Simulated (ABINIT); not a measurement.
A self-consistent single point of Al2O3 (R-3c, 10 atoms in the cell) with ABINIT

Method: PBE, norm-conserving pseudopotentials (PseudoDojo nc-sr-05 PBE standard) (plane waves; ABINIT).

Input as run:

```
# Al2O3, PseudoDojo nc-sr-05 PBE standard
pp_dirpath "./"
pseudos "Al.upf, O.upf"
acell 9.9639800965 9.9639800965 9.9639800965
rprim
         0.4639892238    0.2678843469    0.8443648364
        -0.4639892238    0.2678843469    0.8443648364
         0.0000000000   -0.5357685629    0.8443648779
natom 10
ntypat 2
znucl 13 8
typat 1 1 1 1 2 2 2 2 2 2
xred
         0.1479000000    0.1479000000    0.1479000000
         0.8521000000    0.8521000000    0.8521000000
         0.3521000000    0.3521000000    0.3521000000
         0.6479000000    0.6479000000    0.6479000000
         0.9438600000    0.5561400000    0.2500000000
         0.0561400000    0.4438600000    0.7500000000
         0.2500000000    0.9438600000    0.5561400000
         0.7500000000    0.0561400000    0.4438600000
         0.5561400000    0.2500000000    0.9438600000
         0.4438600000    0.7500000000    0.0561400000
ecut 42 Ha
occopt 1
nband 27
kptopt 1
ngkpt 4 4 4
nshiftk 1
shiftk 0 0 0
nstep 80
tolvrs 1.0e-12
diemac 9
prtwf 0
prtden 0
```

The program printed (abridged):

```
 Symmetries : space group R-3 c (#167); Bravais hR (rhombohedral)

 -outvars: echo values of preprocessed input variables --------
            acell      9.9639800965E+00  9.9639800965E+00  9.9639800965E+00 Bohr
           diemac      9.00000000E+00
             ecut      4.20000000E+01 Hartree
              ixc     -101130
         kptrlatt        4    0    0      0    4    0      0    0    4
          kptrlen      3.69854351E+01
            natom          10
            nband          27
            ngfft          60      60      60
             nkpt          13
            nstep          80
             nsym          12
           ntypat           2
            rprim      4.6398922380E-01  2.6788434690E-01  8.4436483640E-01
                      -4.6398922380E-01  2.6788434690E-01  8.4436483640E-01
                       0.0000000000E+00 -5.3576856290E-01  8.4436487790E-01
          spgroup         167
           tolvrs      1.00000000E-12
            typat      1  1  1  1  2  2  2  2  2  2
             xred      1.4790000000E-01  1.4790000000E-01  1.4790000000E-01
                       8.5210000000E-01  8.5210000000E-01  8.5210000000E-01
                       3.5210000000E-01  3.5210000000E-01  3.5210000000E-01
                       6.4790000000E-01  6.4790000000E-01  6.4790000000E-01
                       9.4386000000E-01  5.5614000000E-01  2.5000000000E-01
                       5.6140000000E-02  4.4386000000E-01  7.5000000000E-01
                       2.5000000000E-01  9.4386000000E-01  5.5614000000E-01
                       7.5000000000E-01  5.6140000000E-02  4.4386000000E-01
                       5.5614000000E-01  2.5000000000E-01  9.4386000000E-01
                       4.4386000000E-01  7.5000000000E-01  5.6140000000E-02
            znucl       13.00000    8.00000

== DATASET  1 ==================================================================

 Real(R)+Recip(G) space primitive vectors, cartesian coordinates (Bohr,Bohr^-1):
 R(1)=  4.6231794  2.6691943  8.4132344  G(1)=  0.1081507  0.0624408  0.0396201
 R(2)= -4.6231794  2.6691943  8.4132344  G(2)= -0.1081507  0.0624408  0.0396201
 R(3)=  0.0000000 -5.3383873  8.4132348  G(3)=  0.0000000 -0.1248816  0.0396201
 Unit cell volume ucvol=  6.2292407E+02 bohr^3
 Angles (23,13,12)=  5.52896519E+01  5.52896519E+01  5.52896519E+01 degrees

 getcut: wavevector=  0.0000  0.0000  0.0000  ngfft=  60  60  60
         ecut(hartree)=     42.000   => boxcut(ratio)=   2.06411

12 -101130 2 -1 1876                          pspcod,pspxc,lmax,lloc,mmax
     nproj     2     2     2

12 -101130 2 -1 936                           pspcod,pspxc,lmax,lloc,mmax
     nproj     2     2     1

   2.56792148E+03                                ecore*ucvol(ha*bohr**3)

_setup2: Arith. and geom. avg. npw (full set) are    8096.484    8096.466

--- !BeginCycle
solver: {iscf: 7, nstep: 80, nline: 4, wfoptalg: 0, }
tolerances: {tolvrs: 1.00E-12, }
...

     iter   Etot(hartree)      deltaE(h)  residm     vres2
 ETOT  1  -108.50715896022    -1.085E+02 2.557E-01 1.860E+03
 ETOT  2  -108.68551805692    -1.784E-01 1.568E-02 1.711E+03
 ETOT  3  -109.11106598621    -4.255E-01 9.750E-03 1.396E+01
 ETOT  4  -109.11436737547    -3.301E-03 4.745E-03 7.346E-02
 ETOT  5  -109.11438415392    -1.678E-05 1.297E-03 2.251E-03
 ETOT  6  -109.11438441565    -2.617E-07 5.489E-04 4.785E-05
 ETOT  7  -109.11438441959    -3.946E-09 4.680E-04 5.174E-06
 ETOT  8  -109.11438442012    -5.263E-10 2.574E-04 6.033E-08
 ETOT  9  -109.11438442013    -6.210E-12 2.473E-04 2.294E-09
 ETOT 10  -109.11438442013    -9.948E-14 1.272E-04 2.137E-11
 ETOT 11  -109.11438442013    -1.094E-12 1.212E-04 3.743E-13

 At SCF step   11       vres2   =  3.74E-13 < tolvrs=  1.00E-12 =>converged.

 Cartesian components of stress tensor (hartree/bohr^3)
  sigma(1 1)=  4.11249656E-04  sigma(3 2)= -1.54023929E-12
  sigma(2 2)=  4.11249656E-04  sigma(3 1)=  0.00000000E+00
  sigma(3 3)=  3.86420321E-04  sigma(2 1)=  0.00000000E+00

 ----iterations are completed or convergence reached----

 reduced coordinates (array xred) for   10 atoms
       0.147900000000      0.147900000000      0.147900000000
       0.852100000000      0.852100000000      0.852100000000
       0.352100000000      0.352100000000      0.352100000000
       0.647900000000      0.647900000000      0.647900000000
       0.943860000000      0.556140000000      0.250000000000
       0.056140000000      0.443860000000      0.750000000000
       0.250000000000      0.943860000000      0.556140000000
       0.750000000000      0.056140000000      0.443860000000
       0.556140000000      0.250000000000      0.943860000000
       0.443860000000      0.750000000000      0.056140000000
 cartesian forces (eV/Angstrom) at end:
    1     -0.00000000000000    -0.00000000057750    -0.01118335910944
    2     -0.00000000000000     0.00000000057750     0.01118335910944
    3     -0.00000000000000     0.00000000057750     0.01118335910944
    4      0.00000000000000    -0.00000000057750    -0.01118335910944
    5      0.06464386231231     0.00000000000000     0.00000000000000
    6     -0.06464386231231    -0.00000000000000    -0.00000000000000
    7     -0.03232193115616     0.05598322696024    -0.00000000289298
    8      0.03232193115616    -0.05598322696024     0.00000000289298
    9     -0.03232193115616    -0.05598322696024     0.00000000289298
   10      0.03232193115616     0.05598322696024    -0.00000000289298
 frms,max,avg= 2.9196600E-02 6.4643862E-02   0.000E+00  0.000E+00  0.000E+00 e/A
 length scales=  9.963980096500  9.963980096500  9.963980096500 bohr
              =  5.272711173912  5.272711173912  5.272711173912 angstroms
 Fermi (or HOMO) energy (hartree) =   0.16007   Average Vxc (hartree)=  -0.40794
 Eigenvalues (hartree) for nkpt=  13  k points:
 kpt#   1, nband= 27, wtk=  0.01563, kpt=  0.0000  0.0000  0.0000 (reduced coord)
  -0.52219   -0.44753   -0.43883   -0.43883   -0.42825   -0.42825   -0.07691   -0.04339
  -0.02725   -0.02725    0.01101    0.01794    0.01794    0.05181    0.05767    0.11234
   0.11234    0.11819    0.11819    0.14561    0.14561    0.15937    0.15937    0.16007
   0.35369    0.47433    0.51897
 prteigrs : prtvol=0 or 1, do not print more k-points.

--- !EnergyTerms
comment             : Components of total free energy in Hartree
kinetic             :  7.11594925847636E+01
hartree             :  2.76273030003633E+01
xc                  : -2.99277677294014E+01
Ewald energy        : -8.57122414432663E+01
psp_core            :  4.12236676883382E+00
local_psp           : -8.18161401795110E+01
non_local_psp       : -1.45673974219093E+01
total_energy        : -1.09114384420127E+02
total_energy_eV     : -2.96915339910369E+03
band_energy         : -3.04365823771229E+00
...

-Cartesian components of stress tensor (GPa)         [Pressure= -1.1856E+01 GPa]
- sigma(1 1)=  1.20993806E+01  sigma(3 2)= -4.53153968E-08
- sigma(2 2)=  1.20993806E+01  sigma(3 1)=  0.00000000E+00
- sigma(3 3)=  1.13688764E+01  sigma(2 1)=  0.00000000E+00

 Calculation completed.
```

The run converged in 11 iterations.

The starting cell comes from a database of computed structures (which also holds hypothetical and non-ambient phases and stackings), without a prior relaxation at this level. Its lattice was rescaled by a random factor within 2.5 % of one. With a pressure of about -12 GPa the cell is away from its equilibrium volume at this level.

Cost on one core of a shared machine: roughly 80 s.
